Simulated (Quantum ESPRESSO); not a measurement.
## Worked example: self-consistent single point of Mo2H2O7 (P2_1/m, 22 atoms in the cell) in Quantum ESPRESSO

Method: PBEsol, GBRV 1.5 ultrasoft (PBESOL) pseudopotentials (plane waves; Quantum ESPRESSO 7.5).

This input was run:

```fortran
&CONTROL
    calculation = 'scf'
    outdir = './tmp/'
    pseudo_dir = './'
    tprnfor = .true.
    tstress = .true.
/
&SYSTEM
    ibrav = -12
    celldm(1) = 14.2098333886
    celldm(2) = 0.502699640403
    celldm(3) = 1.281415566741
    celldm(5) = -0.261626588464
    nat = 22
    ntyp = 3
    ecutwfc = 40
    ecutrho = 320
    occupations = 'fixed'
    nbnd = 78
/
&ELECTRONS
    conv_thr = 1.0d-10
    mixing_beta = 0.7
/
ATOMIC_SPECIES
H      1.0080  h_pbesol_v1.4.uspp.F.UPF
Mo    95.9500  mo_pbesol_v1.uspp.F.UPF
O     15.9990  o_pbesol_v1.2.uspp.F.UPF
ATOMIC_POSITIONS {crystal}
H     0.3312500000    0.2500000000    0.7420200000
H     0.6687500000    0.7500000000    0.2579800000
H     0.3860200000    0.2500000000    0.2917300000
H     0.6139800000    0.7500000000    0.7082700000
Mo    0.1834200000    0.7500000000    0.9728300000
Mo    0.8165800000    0.2500000000    0.0271700000
Mo    0.1600500000    0.2500000000    0.4413800000
Mo    0.8399500000    0.7500000000    0.5586200000
O     0.2938600000    0.2500000000    0.6370800000
O     0.7061400000    0.7500000000    0.3629200000
O     0.3505100000    0.7500000000    0.8792300000
O     0.6494900000    0.2500000000    0.1207700000
O     0.0996800000    0.2500000000    0.9635600000
O     0.9003200000    0.7500000000    0.0364400000
O     0.3155600000    0.7500000000    0.1493700000
O     0.6844400000    0.2500000000    0.8506300000
O     0.0965700000    0.7500000000    0.4668400000
O     0.9034300000    0.2500000000    0.5331600000
O     0.9728200000    0.7500000000    0.7411200000
O     0.0271800000    0.2500000000    0.2588800000
O     0.3846700000    0.2500000000    0.3936700000
O     0.6153300000    0.7500000000    0.6063300000
K_POINTS {automatic}
3 6 3  0 0 0
```

The program printed (abridged):

```
     G-vector sticks info
     --------------------
     sticks:   dense  smooth     PW     G-vecs:    dense   smooth      PW
     Sum        2597    1289    373               172549    60997    9545

     bravais-lattice index     =          -12
     lattice parameter (alat)  =      14.2098  a.u.
     unit-cell volume          =    1783.8937 (a.u.)^3
     number of atoms/cell      =           22
     number of atomic types    =            3
     number of electrons       =       144.00
     number of Kohn-Sham states=           78
     kinetic-energy cutoff     =      40.0000  Ry
     charge density cutoff     =     320.0000  Ry
     scf convergence threshold =      1.0E-10
     mixing beta               =       0.7000
     number of iterations used =            8  plain     mixing
     Exchange-correlation= SLA  PW   PSX  PSC
                           (   1   4  10   8   0   0   0)

     crystal axes: (cart. coord. in units of alat)
               a(1) = (   1.000000   0.000000   0.000000 )
               a(2) = (   0.000000   0.502700   0.000000 )
               a(3) = (  -0.335252   0.000000   1.236783 )

     reciprocal axes: (cart. coord. in units 2 pi/alat)
               b(1) = (  1.000000 -0.000000  0.271068 )
               b(2) = (  0.000000  1.989259 -0.000000 )
               b(3) = (  0.000000  0.000000  0.808549 )

     ./h_pbesol_v1.4.uspp.F.UPF
     Pseudo is Ultrasoft, Zval =  1.0
     Using radial grid of  615 points,  2 beta functions with:
     Q(r) pseudized with  8 coefficients,  rinner =    0.700

     ./mo_pbesol_v1.uspp.F.UPF
     Pseudo is Ultrasoft + core correction, Zval = 14.0
     Using radial grid of  889 points,  6 beta functions with:
     Q(r) pseudized with  6 coefficients,  rinner =    1.000   1.000   1.000
                                                       1.000   1.000

     ./o_pbesol_v1.2.uspp.F.UPF
     Pseudo is Ultrasoft + core correction, Zval =  6.0
   [... lines left out ...]
        15        O      tau(  15) = (   0.2654834   0.3770247   0.1847382  )
        16        O      tau(  16) = (   0.3992643   0.1256749   1.0520446  )
        17        O      tau(  17) = (  -0.0599392   0.3770247   0.5773797  )
        18        O      tau(  18) = (   0.7246868   0.1256749   0.6594031  )
        19        O      tau(  19) = (   0.7243578   0.3770247   0.9166045  )
        20        O      tau(  20) = (  -0.0596101   0.1256749   0.3201783  )
        21        O      tau(  21) = (   0.2526912   0.1256749   0.4868843  )
        22        O      tau(  22) = (   0.4120564   0.3770247   0.7498985  )

     number of k points=    20
                       cart. coord. in units 2pi/alat
        k(    1) = (   0.0000000   0.0000000   0.0000000), wk =   0.0370370
        k(    2) = (   0.0000000   0.0000000   0.2695165), wk =   0.0740741
        k(    3) = (   0.0000000   0.3315432   0.0000000), wk =   0.0740741
   [... 17 lines left out ...]

     Dense  grid:   172549 G-vectors     FFT dimensions: (  81,  48, 108)

     Smooth grid:    60997 G-vectors     FFT dimensions: (  60,  30,  75)

     Initial potential from superposition of free atoms

     starting charge     143.9961, renormalised to     144.0000
     Self-consistent Calculation

     iteration #  1     ecut=    40.00 Ry     beta= 0.70
     Davidson diagonalization with overlap
     ethr =  1.00E-02,  avg # of iterations =  2.0

     negative rho (up, down):  2.843E-03 0.000E+00

     total energy              =   -1008.62767209 Ry
     estimated scf accuracy    <       8.48345009 Ry

     iteration #  2     ecut=    40.00 Ry     beta= 0.70
     Davidson diagonalization with overlap
     ethr =  5.89E-03,  avg # of iterations =  6.7

     negative rho (up, down):  1.532E-04 0.000E+00

     total energy              =    -999.64842620 Ry
     estimated scf accuracy    <     110.49651744 Ry

     iteration #  3     ecut=    40.00 Ry     beta= 0.70
     Davidson diagonalization with overlap
     ethr =  5.89E-03,  avg # of iterations =  6.4

     negative rho (up, down):  6.017E-05 0.000E+00

     total energy              =   -1010.12952512 Ry
     estimated scf accuracy    <      27.94699525 Ry

   [... 20 blocks of this kind left out ...]

     iteration # 24     ecut=    40.00 Ry     beta= 0.70
     Davidson diagonalization with overlap
     ethr =  4.35E-13,  avg # of iterations =  2.0

     negative rho (up, down):  7.920E-04 0.000E+00

     total energy              =   -1013.62867486 Ry
     estimated scf accuracy    <          2.1E-10 Ry

     iteration # 25     ecut=    40.00 Ry     beta= 0.70
     Davidson diagonalization with overlap
     ethr =  1.46E-13,  avg # of iterations =  5.0

     negative rho (up, down):  7.920E-04 0.000E+00
     End of self-consistent calculation

          k = 0.0000 0.0000 0.0000 (  7627 PWs)   bands (ev):

   -57.4407 -57.4345 -57.0626 -57.0570 -31.6454 -31.6095 -31.5892 -31.5532
   -31.4919 -31.4664 -31.4100 -31.3724 -31.3074 -31.2777 -31.1360 -31.1124
   -13.9739 -13.7468 -13.3468 -13.2036 -13.1259 -12.9743 -12.7015 -12.5985
   -11.8818 -11.8666 -11.7799 -11.7089 -11.5648 -11.4685  -2.1197  -2.1123
    -2.1047  -1.8693  -0.8115  -0.8033  -0.7330  -0.6623  -0.0606   0.3428
     0.4794   0.7139   0.7907   0.8636   0.9053   1.2470   1.3226   1.5627
     1.6250   1.8351   1.8574   1.9001   1.9926   2.0762   2.1670   2.2655
     2.4602   2.5509   2.5669   2.7227   2.7576   2.9465   2.9856   3.0471
     3.2239   3.3853   3.4737   3.5882   3.6848   3.7403   3.7831   3.8322
     6.8707   6.9040   7.2563   7.2993   7.3384   7.4275

          k = 0.0000 0.0000 0.2695 (  7581 PWs)   bands (ev):

   -57.4407 -57.4345 -57.0626 -57.0569 -31.6453 -31.6095 -31.5892 -31.5532
   -31.4919 -31.4664 -31.4100 -31.3723 -31.3074 -31.2777 -31.1360 -31.1124
   -13.9696 -13.7488 -13.3124 -13.2386 -13.1243 -12.9842 -12.7006 -12.5986
   -11.9685 -11.8229 -11.7259 -11.6967 -11.5736 -11.4743  -2.1970  -2.1659
    -2.0711  -1.8471  -0.8111  -0.7713  -0.7325  -0.6485   0.0834   0.3700
     0.5657   0.5995   0.7139   0.7855   0.9078   1.3698   1.3986   1.4895
     1.5420   1.7758   1.8150   1.8241   2.0565   2.2192   2.2978   2.3564
     2.4202   2.4823   2.6396   2.7564   2.7903   2.8782   2.9005   2.9727
     3.2214   3.2567   3.3704   3.6684   3.7053   3.7281   3.7552   3.8999
     6.7787   6.9257   7.2934   7.3360   7.3364   7.4839

   [... 18 blocks of this kind left out ...]

     highest occupied, lowest unoccupied level (ev):     4.4220    6.3638

!    total energy              =   -1013.62867486 Ry
     estimated scf accuracy    <          4.7E-11 Ry

     The total energy is the sum of the following terms:
     one-electron contribution =    -575.95972063 Ry
     hartree contribution      =     341.88199077 Ry
     xc contribution           =    -178.50711574 Ry
     ewald contribution        =    -601.04382926 Ry

   [... lines left out ...]
     atom   11 type  3   force =    -0.05015622    0.00000000    0.02510745
     atom   12 type  3   force =     0.05015622    0.00000000   -0.02510745
     atom   13 type  3   force =     0.00173472    0.00000000    0.00337916
     atom   14 type  3   force =    -0.00173472    0.00000000   -0.00337916
     atom   15 type  3   force =    -0.02024305    0.00000000   -0.04755862
     atom   16 type  3   force =     0.02024305    0.00000000    0.04755862
     atom   17 type  3   force =     0.00222856    0.00000000   -0.00008022
     atom   18 type  3   force =    -0.00222856    0.00000000    0.00008022
     atom   19 type  3   force =    -0.00500525    0.00000000   -0.03248978
     atom   20 type  3   force =     0.00500525    0.00000000    0.03248978
     atom   21 type  3   force =    -0.04411179    0.00000000    0.02858892
     atom   22 type  3   force =     0.04411179    0.00000000   -0.02858892

     Total force =     0.170304     Total SCF correction =     0.000026

     negative rho (up, down):  7.920E-04 0.000E+00
          total   stress  (Ry/bohr**3)                   (kbar)     P=      -83.59
  -0.00056180   0.00000000   0.00000498          -82.64        0.00        0.73
   0.00000000  -0.00058389   0.00000000            0.00      -85.89        0.00
   0.00000498   0.00000000  -0.00055896            0.73        0.00      -82.23

   JOB DONE.
```

The run converged in 25 iterations.

The starting cell comes from a database of computed structures (which also holds hypothetical and non-ambient phases and stackings), without a prior relaxation at this level. Forces in this geometry exceed 1 eV/Å. The pressure of about -8 GPa belongs to these unrelaxed atoms and to a finite cutoff of 40 Ry, which both add to the stress, so it doesn't by itself tell how far the cell is from its equilibrium volume.

Cost on one core of a shared machine: roughly 10 min.
